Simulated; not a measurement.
## How the smallest direct gap on the k points sampled of antifluorite Rb2S moves with the method

No measured value is used here.

| level (code) | value (eV) |
|---|---|
| LDA+SOC | 2.24 |
| r²SCAN+SOC | [?] |
| Hartree–Fock | 9.10 |
| G0W0@PBE0 | 4.89 ± 0.01 |

**Question.** Fill in the missing entries.

**Answer.** 
- r²SCAN+SOC, value (eV): 2.87

Computed values are for a static lattice. Spin–orbit coupling is included only where a level's name says +SOC; with heavier elements it mostly lowers gaps and can invert bands.  A ± on a computed value is a rough bar: the spread of its extrapolation, a floor set from checks against published values, or a statistical error. G0W0@PBE0: GW on a hybrid start was not checked against another program. Values are at the measured cell. Cutoffs and k meshes differ between the levels. The program's density-functional and Hartree–Fock values are scalar-relativistic unless marked +SOC, with PAW data made under PBE.
